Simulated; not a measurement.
# K under a change: K → H

Start from K in the bcc (W type) structure (space group Im-3m, No. 229; a = 5.212 Å).

It is then changed as follows: full substitution K → H; the structure is relaxed again.

The values are results of PBEsol, no spin-orbit coupling, not measurements. Γ-centred 36×36×36 mesh, Fermi–Dirac width 0.05 eV, for the changed cell.

- Volume per atom = 2.92 Å³ (base 70.80 Å³)
- Density = 0.57 g/cm³ (base 0.92 g/cm³)
- Lattice parameter a = 3.401 bohr (base 9.850 bohr)
- Space group = Im-3m (No. 229) (base Im-3m (No. 229))
- Band gap = zero (base zero)

Final structure:

```
CELL_PARAMETERS angstrom
     -0.89997     0.89997     0.89997
      0.89997    -0.89997     0.89997
      0.89997     0.89997    -0.89997
ATOMIC_POSITIONS crystal
  H  0.00000 0.00000 0.00000
```

This monatomic bcc metal is a hypothetical form of hydrogen, held by symmetry and run without spin polarisation; at ambient pressure real hydrogen consists of H₂ molecules and is insulating. Stability against distortions was not tested.
